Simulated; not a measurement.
rocksalt LiF (Fm-3m) under uniaxial stress along [001]: levels of theory

Space group Fm-3m (No. 225); a = 4.0079 Å, b = 4.0079 Å, c = 4.0079 Å, α = 90.00°, β = 90.00°, γ = 90.00°

| atom | site | symmetry | x | y | z |
|---|---|---|---|---|---|
| Li | 4a | m-3m | 0.0000 | 0.0000 | 0.0000 |
| F | 4b | m-3m | 0.5000 | 0.5000 | 0.5000 |
(The calculation used a cell of 2 atoms; values per cell refer to that cell.)

The cells are shared (cell and atoms relaxed with PBEsol, then loaded; tension negative); 2 levels.

```csv
Level,gap at -3.60 GPa (eV),gap unloaded (eV),gap at 6.00 GPa (eV)
PBE,8.936,9.223,9.338
r2SCAN,9.902,10.202,10.317
```

Q: Compare the spread of the gaps with that of the shifts.

A: Shifts from the unloaded gap: PBE -0.287 and 0.115 eV; r2SCAN -0.300 and 0.115 eV. The unloaded gaps spread over 0.979 eV and the shifts over 0.013 eV, so the levels agree better on the shift. Adding the shifts of PBE to the unloaded gap of r2SCAN gives 9.915 and 10.317 eV, against 9.902 and 10.317 eV computed.

 Gaps are resolved to about 0.01 eV; the mean electron masses of the levels agree within half at each load. Every relaxation keeps the rocksalt phase, so a transition, a distortion that breaks the symmetry or fracture can't show.
